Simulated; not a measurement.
Consider the formation energy of InAs (wurtzite, P6₃mc) from the elements. Reaction: As (R-3m) + In (I4/mmm) → InAs (wurtzite). The sign is products less reactants. The value is per atom of the solid.

InAs (wurtzite, P6₃mc), 4 atoms in the cell, strained: lattice held at the given values; this is a cell whose start was taken from, or built on, an entry of a structure database, and that this text hasn't matched to a measured one, k-point mesh 8×8×4 on the run's own vectors.
```yaml
crystal:
  lattice:
    - [4.31140, 0.00000, 0.00000]
    - [-2.15570, 3.73378, 0.00000]
    - [0.00000, 0.00000, 7.08879]
  atoms:
    - { symbol: In, position: [0.66667, 0.33333, 0.50076] }
    - { symbol: In, position: [0.33333, 0.66667, 0.00076] }
    - { symbol: As, position: [0.66667, 0.33333, 0.87474] }
    - { symbol: As, position: [0.33333, 0.66667, 0.37474] }
```

As (R-3m), 2 atoms in the cell, k-point mesh 12×12×12 on the run's own vectors. Conventional cell: a = b = 3.7838 Å, c = 10.1036 Å, α = β = 90.00°, γ = 120.00°.

In (I4/mmm), 1 atom in the cell, k-point mesh 24×24×24 on the run's own vectors. Conventional cell: a = 3.374 Å, b = 3.374 Å, c = 4.582 Å, α = 90.00°, β = 90.00°, γ = 90.00°.

Plane-wave PAW calculations with the program, its default PAW set, cutoff 420 eV, 500 eV for r2SCAN. The structures are at rest with PBE+D3(BJ), within the held lattices; other levels are single points on them. HSE06 runs on coarser k-point meshes, mended by the PBE difference between the two meshes. Some cells are metallic or hold partly filled levels, where a hybrid on a coarse mesh is less sure. Neutral cells; Fermi-Dirac smearing of at most 0.10 eV in the solids, energies taken to zero width. The lattices are those relaxed with PBE+D3(BJ) or held as stated, so at other levels the solids can be strained, which adds to the spread. A dispersion term (D3(BJ), or D4 for r2SCAN) was computed beside these levels and is taken off wherever the name lacks it. The PAW files were made for PBE and serve at the other functionals too. Space groups of crystals are read within 0.01 Å. Static lattices, no vibrational contributions. The runs are scalar-relativistic, without spin-orbit coupling.

**Question.** Estimate the value that r2SCAN+D4 returns for this input.

**Answer.** -0.37 eV/atom, for As (R-3m) + In (I4/mmm) → InAs (wurtzite).

**Question.** List the value at the remaining levels and say how far they part.

**Answer.** 
```tsv
Level	value (eV/atom)	less r2SCAN+D4
PBE	-0.24	0.13
r2SCAN	-0.40	-0.03
HSE06	-0.36	0.01
```

The levels shown span 0.16 eV/atom, from r2SCAN (-0.40) to PBE (-0.24).
